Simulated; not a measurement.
The reference is YN in the rock salt structure (space group Fm-3m, No. 225; a = 4.896 Å). Axes: x, y, z lie along the cube axes.

Calculations: Kohn–Sham DFT with the r2SCAN functional, run with PAW and 500 eV plane waves, without spin-orbit coupling.

Strains are applied to the cell and any free atomic positions relax; under biaxial strain the out-of-plane vector relaxes too; under stress the whole cell relaxes.

One change was made to it. Results:

The valence-band top at Γ (three highest levels, from the VBM) changes from 0.00, 0.00, 0.00 eV to 0.00, -0.01, -0.01 eV; the energy hardly moves.

Question: Which change produced these results?
A) biaxial strain +2.71 %, plane normal [001], relaxed out of plane
B) biaxial strain +2.37 %, plane normal [110], relaxed out of plane
C) uniaxial stress, 0.5 GPa compression along z
D) uniaxial strain ε_zz = −1.10 %
E) uniaxial stress, 5 GPa compression along x

Answer: C, uniaxial stress, 0.5 GPa compression along z. For comparison, the valence-band top at Γ in the other runs: biaxial strain +2.71 %, plane normal [001], relaxed out of plane gives 0.00, -0.16, -0.16 eV; uniaxial stress, 5 GPa compression along x gives 0.00, -0.09, -0.09 eV; biaxial strain +2.37 %, plane normal [110], relaxed out of plane gives 0.00, -0.15, -0.16 eV; uniaxial strain ε_zz = −1.10 % gives 0.00, -0.05, -0.05 eV.

A biaxial case was relaxed in a doubled cell and then solved in the primitive one. The levels and masses belong to the bands next to the band gap. Beyond what the load breaks, stability against distortions was not tested.
